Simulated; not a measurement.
The parent structure is Pt in the fcc (Cu type) structure (space group Fm-3m, No. 225; a = 3.9721 Å; relaxed with 0.1 eV smearing). Axes: x, y, z lie along the cube axes.

Level of theory: PBE (PAW, scalar-relativistic without spin-orbit coupling).

Base values:

Pressure: 0.0 GPa
Shortest interatomic distance: 2.809 Å

One thing is altered: a pure shear with ε_xy = ε_yx = 0.0114, atoms relaxed at fixed cell.

Q: How does this affect the energy relative to the base?

A: The energy rises by 1.8 meV/atom.

Q: Estimate the effect on the pressure.

A: The pressure (mean of the normal stresses, compression positive) stays essentially unchanged (0.0 GPa against 0.1 GPa).

Q: What does the calculation give for the shortest interatomic distance after the change?

A: The shortest interatomic distance falls by 0.032 Å, from 2.809 Å to 2.777 Å.

The cells carry an imposed strain or load. Stability against distortions was not tested. The final runs are not spin-polarised.
